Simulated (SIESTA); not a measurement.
Input and output of a self-consistent single point for InP (F-43m, 2 atoms in the cell) (SIESTA)

Method of the run: GGA PBE, numerical atomic orbitals DZP, PseudoDojo PBE standard norm-conserving potentials (rewritten from UPF to PSML) run with SIESTA.

This input was run:

```
# files in the folder: In.psml P.psml (PseudoDojo PBE standard)
SystemName  InP
SystemLabel siesta

NumberOfAtoms                2
NumberOfSpecies              2
%block ChemicalSpeciesLabel
  1 49 In
  2 15 P
%endblock ChemicalSpeciesLabel
LatticeConstant              1.0 Ang
%block LatticeVectors
     0.000000000    3.010719000    3.010719000
     3.010719000    0.000000000    3.010719000
     3.010719000    3.010719000    0.000000000
%endblock LatticeVectors
AtomicCoordinatesFormat      Bohr
%block AtomicCoordinatesAndAtomicSpecies
     0.000000000    0.000000000    0.000000000  1
     2.844717174    2.844717174    2.844717174  2
%endblock AtomicCoordinatesAndAtomicSpecies

XC.functional                GGA
XC.authors                   PBE
PAO.BasisSize                DZP
PAO.EnergyShift              0.01 Ry
MeshCutoff                   300 Ry
%block kgrid.MonkhorstPack
    5   0   0  0.0
    0   5   0  0.0
    0   0   5  0.0
%endblock kgrid.MonkhorstPack
OccupationFunction           FD
ElectronicTemperature        0.01 eV

MaxSCFIterations             150
SCF.Mixer.Method             Pulay
SCF.Mixer.Weight             0.25
SCF.Mixer.History            8
SCF.DM.Tolerance             1.0E-04
Diag.ParallelOverK           true
WriteForces                  true
Charge.Mulliken              end
```

Output (repeated stretches shortened):

```
reinit: Reading from file input.fdf

reinit: System Name: InP
reinit: System Label: siesta

coor:   Atomic-coordinates input format  =     Cartesian coordinates
coor:                                            (in Bohr units)

siesta: Atomic coordinates (Bohr) and species
siesta:      0.00000   0.00000   0.00000  1        1
siesta:      2.84472   2.84472   2.84472  2        2

siesta: System type = bulk

initatomlists: Number of atoms, orbitals, and projectors:      2    31    36

siesta: ******************** Simulation parameters ****************************
redata: Spin configuration                          = none
redata: Time-Reversal Symmetry                      = T
redata: Number of Atomic Species                    =        2
redata: Mesh Cutoff                                 =   300.0000 Ry
redata: Net charge of the system                    =     0.0000 |e|
redata: Min. number of SCF Iter                     =        0
redata: Max. number of SCF Iter                     =      150
redata: SCF convergence failure will abort job
redata: SCF mix quantity                            = Hamiltonian
redata: Mix DM or H after convergence               =   F
redata: Recompute H after scf cycle                 =   F
redata: Mix DM in first SCF step                    =   T
redata: No kicks to SCF
redata: DM Mixing Weight for Kicks                  =     0.5000
redata: Require Harris convergence for SCF          =   F
redata: Harris energy tolerance for SCF             =     0.000100 eV
redata: Require DM convergence for SCF              =   T
redata: DM tolerance for SCF                        =     0.000100
redata: Require EDM convergence for SCF             =   F
redata: EDM tolerance for SCF                       =     0.001000 eV
redata: Require H convergence for SCF               =   T
redata: Hamiltonian tolerance for SCF               =     0.001000 eV
redata: Require (free) Energy convergence for SCF   =   F
redata: (free) Energy tolerance for SCF             =     0.000100 eV
redata: Using DFT-D3 dispersion                     =   F
redata: Using Saved Data (generic)                  =   F
redata: Method of Calculation                       = Diagonalization
redata: Electronic Temperature                      =   116.0452 K
redata: Number of TDED substeps                     =        3
redata: Dynamics option                             = Single-point calculation
redata: Save all siesta data in one NC              =   F
redata: ***********************************************************************

%block SCF.Mixers
  Pulay
%endblock SCF.Mixers

%block SCF.Mixer.Pulay
  # Mixing method
  method pulay
  variant stable

  # Mixing options
  weight 0.2500
  weight.linear 0.2500
  history 8
%endblock SCF.Mixer.Pulay

DM_history_depth set to one: no extrapolation allowed by default for geometry relaxation
Size of DM history Fstack: 1
Total number of electrons:    18.000000
Total ionic charge:    18.000000

* ProcessorY, Blocksize:    1  32

* Orbital distribution balance (max,min):    31    31

 Kpoints in:           75 . Kpoints trimmed:           63

siesta: k-grid: Number of k-points = 63
siesta: k-points from Monkhorst-Pack grid
siesta: k-cutoff (effective) =    10.644 Ang
siesta: k-point supercell and displacements
siesta: k-grid:     5     0     0      0.000
siesta: k-grid:     0     5     0      0.000
siesta: k-grid:     0     0     5      0.000

diag: Algorithm                                     = D&C
diag: Parallel over k                               =   F
diag: Use parallel 2D distribution                  =   F
diag: Parallel block-size                           = 32
diag: Parallel distribution                         =     1 x     1
diag: Used triangular part                          = Lower
diag: Absolute tolerance                            =  0.100E-15
diag: Orthogonalization factor                      =  0.100E-05
diag: Memory factor                                 =  1.0000

superc: Internal auxiliary supercell:     5 x     5 x     5  =     125
superc: Number of atoms, orbitals, and projectors:    250   3875   4500

                        Single-point calculation

superc: Internal auxiliary supercell:     5 x     5 x     5  =     125
superc: Number of atoms, orbitals, and projectors:    250   3875   4500

outcell: Unit cell vectors (Ang):
        0.000000    3.010719    3.010719
        3.010719    0.000000    3.010719
        3.010719    3.010719    0.000000

outcell: Cell vector modules (Ang)   :    4.257800    4.257800    4.257800
outcell: Cell angles (23,13,12) (deg):     60.0000     60.0000     60.0000
outcell: Cell volume (Ang**3)        :     54.5809
new_DM -- step:     1
Initializing Density Matrix...

Attempting to read DM from file... Failed...
DM filled with atomic data:

InitMesh: MESH = 40 x 40 x 40 = 64000
InitMesh: Mesh cutoff (required, used) =   300.000   365.883 Ry

stepf: Fermi-Dirac step function

        iscf     Eharris(eV)        E_KS(eV)     FreeEng(eV)     dDmax    Ef(eV) dHmax(eV)
   scf:    1    -1995.547217    -1995.484021    -1995.484021  1.590762 -4.178372  4.676406
   scf:    2    -1996.371159    -1995.977858    -1995.977858  0.073135 -4.157987  2.551124
   scf:    3    -1996.181491    -1996.111723    -1996.111723  0.066995 -4.122387  0.533108
   scf:    4    -1996.123114    -1996.118329    -1996.118329  0.025537 -4.222495  0.032225
   scf:    5    -1996.118241    -1996.118310    -1996.118310  0.002542 -4.212638  0.054442
   scf:    6    -1996.118395    -1996.118361    -1996.118361  0.002588 -4.217580  0.003894
   scf:    7    -1996.118361    -1996.118361    -1996.118361  0.000096 -4.217103  0.003008
   scf:    8    -1996.118362    -1996.118361    -1996.118361  0.000121 -4.215088  0.000218
   scf:    9    -1996.118361    -1996.118361    -1996.118361  0.000009 -4.215227  0.000004

SCF Convergence by DM+H criterion
max |DM_out - DM_in|         :     0.0000091335
max |H_out - H_in|      (eV) :     0.0000037536
SCF cycle converged after 9 iterations

Using DM_out to compute the final energy and forces

siesta: E_KS(eV) =            -1996.1184

siesta: E_KS - E_eggbox =     -1996.1184

siesta: Atomic forces (eV/Ang):
     1    0.000135    0.000135    0.000135
     2   -0.000135   -0.000135   -0.000135
   Tot    0.000000    0.000000    0.000000
   Max    0.000135
   Res    0.000135    sqrt( Sum f_i^2 / 3N )
   Max    0.000135    constrained

Stress tensor Voigt[x,y,z,yz,xz,xy] (kbar):       19.29       19.29       19.29       -0.14       -0.14       -0.14
(Free)E + p*V (eV/cell)    -1996.7755
Target enthalpy (eV/cell)    -1996.1184

siesta: Program's energy decomposition (eV):
siesta: Ebs     =      -257.078602
siesta: Eions   =      2566.218430
siesta: Ena     =       323.795261
siesta: Ekin    =      1204.571886
siesta: Enl     =      -374.147772
siesta: Eso     =         0.000000
siesta: Edftu   =         0.000000
siesta: DEna    =        15.560695
siesta: DUscf   =         0.554059
siesta: DUext   =         0.000000
siesta: Ex      =      -561.706172
siesta: Ec      =       -38.527889
siesta: Exc     =      -600.234061
siesta: Eharris =     -1996.118361
siesta: Etot    =     -1996.118361
siesta: FreeEng =     -1996.118361

siesta: Stress tensor (static) (eV/Ang**3):
siesta:     0.012040   -0.000087   -0.000087
siesta:    -0.000087    0.012040   -0.000087
siesta:    -0.000087   -0.000087    0.012040

siesta: Cell volume =         54.580897 Ang**3

siesta: Pressure (static):
siesta:                Solid            Molecule  Units
siesta:          -0.00013113         -0.00013109  Ry/Bohr**3
siesta:          -0.01204006         -0.01203634  eV/Ang**3
siesta:         -19.29029496        -19.28434103  kBar

mulliken: Atomic and Orbital Populations:

Species: In
Atom  Qatom  Qorb
               5s      5s      5py     5pz     5px     5py     5pz     5px
               4dxy    4dyz    4dz2    4dxz    4dx2-y2 5dxy    5dyz    5dz2
               5dxz    5dx2-y2
   1 13.213   0.932   0.188   0.485   0.485   0.485   0.079   0.079   0.079
              1.998   1.998   2.004   1.998   2.004   0.091   0.091   0.065

              0.091   0.065

Species: P
Atom  Qatom  Qorb
               3s      3s      3py     3pz     3px     3py     3pz     3px
               3Pdxy   3Pdyz   3Pdz2   3Pdxz   3Pdx2-y2
   2  4.787   1.312   0.194   0.713   0.713   0.713   0.333   0.333   0.333
              0.036   0.036   0.017   0.036   0.017

mulliken: Qtot =       18.000

Mulliken Atomic Populations:
Atom #   charge [q] valence [e]  Species
     1    -0.212985   13.212985  In
     2     0.212985    4.787015  P
 Total     0.000000
```

The run converged in 9 iterations.

The starting cell comes from a database of computed structures (which also holds hypothetical and non-ambient phases and stackings), without a prior relaxation at this level. Its lattice was rescaled by a random factor within 2.5 % of one. Values carry the incompleteness of an atom-centred basis.
